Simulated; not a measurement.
Functionals compared on N on the 1x1 (001) (indexed on the two-atom tetragonal cell) surface of TiAl (cut with top plane Al), one in a 2x2 cell, started at the site 'hollow Al-Al-Al-Al over Ti at depth 1.9 Å', in the program (plane waves, PAW). The structure was relaxed with PBE; the other rows are single points on it, each with its references at the same level. Cutoff 420 eV (500 eV for r2SCAN).

Model: 21-atom slab, 7.9 Å thick at the start under the adsorbate (thin: gaps and levels are the slab's own), 5x5x1 mesh, Fermi-Dirac 0.1 eV, dipole correction, 8 atoms held, the rest relaxed; symmetry of the start imposed; no spin, no spin-orbit, no U, no dispersion correction. At the end it is bonded to 4 Al + Ti. In PBE it is, or lies within 0.03 eV of, the lowest of the starts that converged. These notes are the PBE run's. Adsorption energies are against ½ N2(g). A negative adsorption energy means that the adsorbate is more stable on the surface than in its reference.

| functional | adsorption energy (eV) | work function of the top face (eV) | change of the work function (eV) | rough cost of the single point |
|---|---|---|---|---|
| PBE | -1.06 | 3.79 | -0.35 | – |
| RPBE | -0.82 | 3.69 | -0.36 | roughly 25 core-seconds |
| r2SCAN | -1.27 | 3.77 | -0.37 | very roughly 60 core-seconds |

The program is an electronic-structure code.
